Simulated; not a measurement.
Lattice thermal conductivity (direction average) of SrTe (rock salt, Fm-3m) from the linearised phonon Boltzmann equation (three-phonon plus isotope scattering), LDA; third-order constants from a 54-atom supercell out to 6.9 Å, harmonic mesh 6×6×6, k mesh 6×6×6, scattering mesh 13×13×13. Spin-orbit coupling is not included. Unless called populations, κ holds the coherence term between modes besides the Boltzmann populations.

```
T (K)  κ (W/m/K)
-----  ---------
200         19.9
250         16.2
300         13.6
400         10.3
500            ?
600         7.01
```

Question: Fit a power law y = A x^b to κ (y) against T (x) over the rows shown, predict the withheld row, and say how far to trust it.

Answer: With u = ln x and v = ln y, the means are 5.782 and 2.533, Σ(u−ū)(v−v̄) = -0.6953 and Σ(u−ū)² = 0.7300, so the slope is -0.953 and the intercept 8.041. The largest residual of the fit is 0.068. At x = 500 it predicts 8.34; the computed value is 8.35, so the interpolation misses by -0.01 (-0.1 %). The form of the fit is imposed, not derived, and one withheld row is a single test of it.

Four-phonon, boundary and defect scattering are left out; adding them would lower the computed value.

The crystal is held in this phase throughout; melting and phase transitions are not modelled.
